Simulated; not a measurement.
# Be interstitial in zinc-blende InAs

The numbers are results of PBE, PAW (plane waves to 420 eV), not measurements. Cell and caveats: 64-site cell; 2×2×2 shifted k-points; start: void with 4In nearest; no spin–orbit coupling; the functional closes the host's gap; not converged in cell size.

Neighbours after relaxation, in Å: of the Be atom: As 2.34, As 2.34, As 2.34, In 2.97, In 2.97, In 2.97.

The name describes the start; the neighbours show where the atoms ended.

```csv
charge,moment (μB),largest move off a lattice site (Å)
0,not spin-polarised,0.20
```

No other site or start that was run ended lower by more than 0.1 eV.
